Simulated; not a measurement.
Consider HfN in the rock salt structure (space group Fm-3m, No. 225; a = 4.548 Å; relaxed with 0.1 eV smearing). Axes: x, y, z lie along the cube axes.

Level of theory: PBE, no spin-orbit coupling.

For the base:

```
Item        Value
--------  -------
Pressure  0.0 GPa
```

Now apply this change: uniaxial strain ε_yy = +1.82 %, all other strain components held at zero, atoms relaxed at fixed cell.

Task: How does this affect the energy relative to the base and pressure?

Result: The energy rises by 6.4 meV/atom; the pressure (mean of the normal stresses, compression positive) goes from zero to -4.4 GPa.

No phonon test of stability was made. All final runs are without spin polarisation. An odd electron count without spin: HfN.
